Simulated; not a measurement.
A 16-atom cell of (Ga,V)N started in the rock salt structure, site fractions Ga 0.125, V 0.875, short-range order -0.14 in the first shell of the mixed sites (0 is random, a negative value favours unlike neighbours), space group Fm-3m at the end, an ordered arrangement that its symmetry holds. The mixed sublattice has 8 sites.

The mixing enthalpy is taken against the end members in the rock salt type (which need not be the stable form of GaN), relaxed in the same cell and mesh, with VN held in the symmetric form, which may not be a minimum.

All values below come from PBE (plane waves to 420 eV, PAW). No spin–orbit coupling; the runs are not spin-polarised. Its k-point mesh 5×5×5, Fermi–Dirac width 0.05 eV.

| cell | energy at zero smearing (eV) |
|---|---|
| GaN | -33335.702 |
| VN | -26386.890 |
| GaV7N8 | -27254.484 |

### Question
Work out the mixing enthalpy per mixed site and the interaction parameter Ω of a regular solution.

### Answer
With x = 7/8 of the second end member, ΔH = [-27254.484 − 1/8 × (-33335.702) − 7/8 × (-26386.890)] / 8 = 126 meV against the separate end members. Ω = ΔH / x(1 − x) = 1152 meV.
